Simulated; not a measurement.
Start of a relaxation of PtSe2 on PtSe2 on PtSe2 on PtSe2 (PtSe2 octahedral (1T); facing atoms over hollows or bridges):

```
CELL_PARAMETERS angstrom
      3.70673     0.00000     0.00000
     -1.85337     3.21013     0.00000
      0.00000     0.00000    37.78000
ATOMIC_POSITIONS crystal
  Se 0.66667 0.33333 0.23822
  Pt 0.00000 0.00000 0.27290
  Se 0.33333 0.66667 0.30757
  Se 0.66667 0.33333 0.38962
  Pt 0.00000 0.00000 0.42430
  Se 0.33333 0.66667 0.45897
  Se 0.66667 0.33333 0.54103
  Pt 0.00000 0.00000 0.57570
  Se 0.33333 0.66667 0.61038
  Se 0.66667 0.33333 0.69243
  Pt 0.00000 0.00000 0.72710
  Se 0.33333 0.66667 0.76178
```

These are PBE+D3(BJ) (plane waves to 420 eV, PAW) values and carry that method's errors. No spin–orbit coupling. Its k-point mesh 9×9×1, Fermi–Dirac width 0.01 eV. A dipole correction is on.

Held fixed: the whole cell; free forces relaxed under 0.012 eV/Å.

### Question
What does it relax into, and how much energy is released?

### Answer
The energy falls by 0.291 eV, and the end has space group P-3m1, which the start had and the run cannot lower; the largest move of an atom within the cell is 1.131 Å (Pt11).

```
CELL_PARAMETERS angstrom
      3.70673     0.00000     0.00000
     -1.85337     3.21013     0.00000
      0.00000     0.00000    37.78000
ATOMIC_POSITIONS crystal
  Se 0.66667 0.33333 0.26739
  Pt 0.00000 0.00000 0.30283
  Se 0.33333 0.66667 0.33733
  Se 0.66667 0.33333 0.39966
  Pt 0.00000 0.00000 0.43454
  Se 0.33333 0.66667 0.46935
  Se 0.66667 0.33333 0.53065
  Pt 0.00000 0.00000 0.56547
  Se 0.33333 0.66667 0.60034
  Se 0.66667 0.33333 0.66267
  Pt 0.00000 0.00000 0.69716
  Se 0.33333 0.66667 0.73261
```
